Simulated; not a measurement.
Consider a 24-atom cell of (Zr,Si)O2 started in the polar orthorhombic (Pca2_1) structure, site fractions Zr 0.625, Si 0.375, short-range order +0.20 among the nearest mixed sites (0 is random, a negative value favours unlike neighbours), space group P1 at the end, its cell sheared by up to 3° against the end member's. Its start:

```xyz
24
Lattice="5.2987 -0.0593 0.0657 -0.1183 9.5371 -0.2905 0.0572 -0.1423 5.0534" Properties=species:S:1:pos:R:3 pbc="T T T"
Zr     2.8750     3.6865     1.6458
Si     2.7590     8.2968     0.9399
Zr     5.2472     3.4709     4.1090
Zr     4.9152     7.9076     3.5066
Zr     2.5396     1.0328     4.0004
Si     2.1736     5.7582     3.9833
Zr     0.0759     1.1043     1.4513
Si     0.5432     6.0160     1.1907
O      4.7522     4.6058     0.8432
O      4.1388     9.1687     0.1576
O      3.4596     4.7474     3.3848
O      3.2826     9.1120     2.4359
O      0.7137     0.1350     3.2006
O      1.0983     5.0295     2.7517
O      1.7924    -0.0705     0.6062
O      1.8539     4.9898     0.3390
O      1.5726     2.4548     2.7598
O      1.7464     7.1936     1.7709
O      1.0750     2.4007     0.1890
O      0.5881     6.7198    -0.4799
O      3.7385     2.3194     0.2617
O      3.0236     7.2303    -0.5494
O      4.1723     2.2515     2.7999
O      4.5466     6.8814     1.8494
```

Levels used, each named beside its values: PBE (plane waves to 420 eV, PAW); HSE06 (plane waves to 420 eV, PAW). Geometries and values that name no level are of the first. No spin–orbit coupling; PBE gaps are too small against experiment. Its k-point mesh 4×2×4, Fermi–Dirac width 0.01 eV. HSE06 ran on meshes of its own (3×2×3); its edges and gaps are taken over the mesh and over extra points off it, mostly where PBE has its edges.

Q: Predict the alloy's volume, bond lengths and gap.

A: volume per atom: 10.64 Å³
O–Zr bonds (within 1.22 times the sum of covalent radii): 2.228 Å on average, from 1.966 to 2.780 (37)
O–Si bonds (within 1.22 times the sum of covalent radii): 1.783 Å on average, from 1.688 to 1.940 (16)
check of the structure type: not passed: over a tenth of the atoms count other neighbours than the ideal type within 1.2 times their shortest bond (scaled by covalent radii), so no mixing enthalpy is given
PBE gap over the mesh and listed points off it: 3.85 eV
HSE06 gap (3×2×3 mesh): 5.52 eV
